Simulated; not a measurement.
```xyz
72
Lattice="8.5727 -0.0136 0.0000 -4.2983 7.5151 0.0047 0.0001 0.0056 9.2540" Properties=species:S:1:pos:R:3 pbc="T T T"
B      0.0320     1.7533    -0.0118
Al     0.0450     1.6579     4.6408
Al    -1.3751     4.1662    -0.2309
Al    -1.4056     4.1681     4.7776
Al    -2.9256     6.7348    -0.1460
B     -2.7949     6.6999     4.7753
Al     2.8860     1.7091    -0.0860
Al     2.8762     1.5972     4.7514
B      1.3650     4.0965    -0.0312
B      1.3671     4.2836     4.6900
B      0.1027     6.6923    -0.0982
B     -0.0339     6.6700     4.7489
B      5.7558     1.5844    -0.0193
Al     5.6889     1.6066     4.6936
Al     4.2189     4.2217    -0.1409
B      4.3315     4.2191     4.7957
B      2.8253     6.6670    -0.0858
B      2.7739     6.5817     4.7432
Al     1.3805     0.8146     2.3071
B      1.4841     0.9242     7.0508
B      0.0381     3.3838     2.1782
B      0.0005     3.2607     6.9970
Al    -1.4400     5.8200     2.3598
B     -1.3282     6.3392     7.0359
Al     4.3053     0.7687     2.2718
B      4.3229     0.8403     7.0687
Al     2.7919     3.4335     2.4138
Al     2.7631     3.4072     6.8389
Al     1.4086     5.7989     2.2566
B      1.2964     5.8643     6.9347
Al     7.1904     0.7952     2.1725
Al     7.1413     0.8096     7.0024
Al     5.7150     3.3745     2.2703
B      5.7168     3.1361     7.0037
B      4.2520     5.8350     1.8713
Al     4.2987     5.8490     6.6426
N      0.0286     1.8735     1.6014
N      0.2323     1.7040     6.4901
N     -1.2751     4.1112     1.7149
N     -1.4323     3.7152     6.5658
N     -3.0373     6.5683     1.7264
N     -2.6331     6.8422     6.4453
N      2.8649     1.7169     1.7886
N      2.9000     1.5279     6.6428
N      1.2735     4.1009     1.5596
N      1.1543     4.2945     6.3174
N     -0.0244     6.6554     1.4769
N     -0.0118     6.7154     6.4034
N      5.7018     1.6755     1.5548
N      5.5284     1.6379     6.5262
N      4.2553     4.3821     1.7462
N      4.4971     4.0101     6.3943
N      2.9699     6.5532     1.5469
N      2.5779     6.5783     6.3003
N      1.4441     0.6007     4.1404
N      1.2723     0.9665     8.6336
N      0.1698     3.4147     3.8929
N      0.1473     3.2532     8.5985
N     -1.4168     5.9657     4.2683
N     -1.2667     6.0460     8.5053
N      4.2956     0.5762     4.1230
N      4.4675     0.7280     8.6508
N      2.8335     3.5326     4.3367
N      2.6441     3.4836     8.6968
N      1.3924     5.8094     4.1860
N      1.3845     5.8902     8.6081
N      7.1520     0.5967     4.0983
N      7.1429     0.8397     8.8561
N      5.5307     3.3971     4.1153
N      5.6566     3.1096     8.6123
N      4.3162     5.8216     4.5478
N      4.0762     5.9810     8.5453
```

The mixing enthalpy is taken against the end members in the wurtzite type (which need not be the stable form of BN), relaxed in the same cell and mesh.

All values below come from PBE (plane waves to 420 eV, PAW). Scalar-relativistic, without spin–orbit coupling; PBE gaps are too small against experiment. Its k-point mesh 2×2×2, Fermi–Dirac width 0.01 eV.

**Question.** Give the composition and order of this alloy cell, and its volume, bond lengths, mixing enthalpy and gap.

**Answer.** A 72-atom cell of (B,Al)N started in the wurtzite structure, site fractions B 0.500, Al 0.500, short-range order -0.02 in the first shell of the mixed sites (0 is random, a negative value favours unlike neighbours), space group P1 at the end.
volume per atom: 8.27 Å³
Al–N bonds: 1.875 Å on average, from 1.791 to 2.095 (73)
B–N bonds: 1.626 Å on average, from 1.458 to 1.891 (70)
mixing enthalpy per site of the mixed sublattice: 533 meV
departure of the mean lattice parameter from Vegard's line: +0.8 %
PBE gap over the mesh and listed points off it: 3.87 eV
